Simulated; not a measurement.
Start from AgI in the rock salt structure (space group Fm-3m, No. 225; a = 6.031 Å; a model cell, its experimental status unchecked).

Levels (PAW): PBE-D3(BJ) (420 eV, no spin-orbit coupling); HSE06 (420 eV, no spin-orbit coupling).

The geometry is relaxed with PBE-D3(BJ).

* **PBE-D3(BJ) lowest conduction level above the VBM at special points**: X 0.55 eV; Γ 1.06 eV; K 2.04 eV

With HSE06 at the same geometry, the lowest conduction level above the VBM at special points goes from X 0.55 eV; Γ 1.06 eV; K 2.04 eV to X 1.68 eV; Γ 2.25 eV; K 3.16 eV.

Single points use the geometry relaxed with PBE-D3(BJ). HSE06 gaps are upper bounds (no full band path). The levels and masses belong to the bands next to the band gap. Whether these cells are dynamically stable was not tested. The base started in Pnma and relaxed to Fm-3m at this level. This is not the structure that AgI has at room temperature and ambient pressure.
